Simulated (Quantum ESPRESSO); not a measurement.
Input and output of a self-consistent single point for the (110) slab of KHgF3 (cut from a parent of space group no. 65; 10 atoms in the cell) (Quantum ESPRESSO).

Method: LDA (PZ), GBRV 1.5 ultrasoft (LDA) pseudopotentials (plane waves; Quantum ESPRESSO 7.5).

The change in words: vacuum of 30.8 angstrom (first run: 14 Å); assume_isolated: default → 2D. Reference geometry:
```
HgKF3
1.0
    4.51900     0.00000     0.00000
    0.00000     4.51082     0.00000
    0.00000     0.00000    20.77851
F Hg K
6 2 2
Direct
  0.10250   0.00000   0.33689
  0.60346   0.00000   0.44563
  0.60250   0.50000   0.33689
  0.10442   0.00000   0.55437
  0.60537   0.00000   0.66311
  0.60442   0.50000   0.55437
  0.60250   0.00000   0.33689
  0.60442   0.00000   0.55437
  0.10346   0.50000   0.44563
  0.10537   0.50000   0.66311
```

Reference input (self-consistent single point, DFT, LDA (PZ), plane waves, GBRV 1.5 ultrasoft (LDA) pseudopotentials): ecutwfc = 40 Ry; ecutrho = 200 Ry; occupations = smearing; smearing = fermi-dirac; degauss = 0.0036749 Ry; mixing_mode = local-TF; potentials = {F: f_lda_v1.4.uspp.F.UPF, Hg: hg_lda_v1.uspp.F.UPF, K: k_lda_v1.4.uspp.F.UPF}; K_POINTS = automatic 3 3 1 0 0 0; conv_thr = 1e-10 Ry; mixing_beta = 0.4. This run's input differs from it in these lines:

```diff
@@ -12,3 +12,3 @@
     B = 4.510817000
-    C = 20.778514000
+    C = 37.557066000
     cosAC = 0.00000000000
@@ -21,2 +21,3 @@
     degauss = 0.0036749
+    assume_isolated = '2D'
 /
@@ -32,12 +33,12 @@
 ATOMIC_POSITIONS crystal
-F     0.102505000    0.000000000    0.336886000
-F     0.603461000    0.000000000    0.445629000
-F     0.602505000   -0.500000000    0.336886000
-F     0.104418000    0.000000000    0.554371000
-F     0.605374000    0.000000000    0.663114000
-F     0.604418000   -0.500000000    0.554371000
-Hg    0.602505000    0.000000000    0.336886000
-Hg    0.604418000    0.000000000    0.554371000
-K     0.103461000   -0.500000000    0.445629000
-K     0.105374000   -0.500000000    0.663114000
+F     0.102505000    0.000000000   -0.090243000
+F     0.603461000    0.000000000   -0.030081000
+F     0.602505000   -0.500000000   -0.090243000
+F     0.104418000    0.000000000    0.030081000
+F     0.605374000    0.000000000    0.090243000
+F     0.604418000   -0.500000000    0.030081000
+Hg    0.602505000    0.000000000   -0.090243000
+Hg    0.604418000    0.000000000    0.030081000
+K     0.103461000   -0.500000000   -0.030081000
+K     0.105374000   -0.500000000    0.090243000
 K_POINTS automatic
```

Log, with long lists cut:

```
     Self-consistent Calculation

     iteration #  1     ecut=    40.00 Ry     beta= 0.40

---- Real-time Memory Report at c_bands before calling an iterative solver
           829 MiB given to the printing process from OS
           268 MiB allocation reported by mallinfo(arena+hblkhd)
------------------

     negative rho (up, down):  1.602E-01 0.000E+00

     total energy              =    -612.55665336 Ry
     estimated scf accuracy    <     163.45461588 Ry

     iteration #  2     ecut=    40.00 Ry     beta= 0.40

---- Real-time Memory Report at c_bands before calling an iterative solver
   [... lines left out ...]
          1038 MiB given to the printing process from OS
           347 MiB allocation reported by mallinfo(arena+hblkhd)
------------------

     negative rho (up, down):  8.451E-04 0.000E+00

     total energy              =    -620.62997733 Ry
     estimated scf accuracy    <          1.2E-10 Ry

     iteration # 41     ecut=    40.00 Ry     beta= 0.40

---- Real-time Memory Report at c_bands before calling an iterative solver
          1038 MiB given to the printing process from OS
           347 MiB allocation reported by mallinfo(arena+hblkhd)
------------------

     negative rho (up, down):  8.468E-04 0.000E+00
     End of self-consistent calculation

     the Fermi energy is    -5.3130 ev

!    total energy              =    -620.62997733 Ry
     estimated scf accuracy    <          8.2E-11 Ry
     smearing contrib. (-TS)   =      -0.00001550 Ry
     internal energy E=F+TS    =    -620.62996183 Ry

     convergence has been achieved in  41 iterations

     negative rho (up, down):  8.468E-04 0.000E+00

     Forces acting on atoms (cartesian axes, Ry/au):

     atom    1 type  1   force =     0.00009493    0.00000000    0.00828918
     atom    2 type  1   force =    -0.00000322    0.00000000    0.00335148
     atom    3 type  1   force =    -0.00005593    0.00000000    0.00806917
     atom    4 type  1   force =     0.00000989    0.00000000    0.00243569
     atom    5 type  1   force =    -0.00005861    0.00000000    0.00886043
   [... lines left out ...]
     Total force =     0.037934     Total SCF correction =     0.000033
   [... lines left out ...]

     negative rho (up, down):  8.468E-04 0.000E+00
          total   stress  (Ry/bohr**3)                   (kbar)     P=      -12.48
  -0.00009994   0.00000000  -0.00000016          -14.70        0.00       -0.02
   0.00000000  -0.00009821   0.00000000            0.00      -14.45        0.00
  -0.00000016   0.00000000  -0.00005629           -0.02        0.00       -8.28

   JOB DONE.
```

The run converged in 41 iterations. Against the reference run the free energy rises by 2.3 meV/atom, the largest force goes from 0.785 to 0.873 eV/Å and the gap on the mesh goes from 0.580 to 0.773 eV. The full log also holds: “c_bands:  1 eigenvalues not converged”.

The starting cell comes from a database of computed structures (which also holds hypothetical and non-ambient phases and stackings), without a prior relaxation at this level. The slab is cut from that crystal, and its faces are unrelaxed. One face is a HgF2 layer and the other a KF layer, so the slab can carry a dipole across it. The reference run has no dipole correction, so its periodic images act on each other through the vacuum; the 2D cutoff removes this. Its lattice was rescaled by up to half a per cent. Spin-orbit coupling is off. Spin polarisation is off, though cut faces can carry moments; a gap of a slab can lie between surface states.

Cost on one core of a shared machine: roughly 9 min.
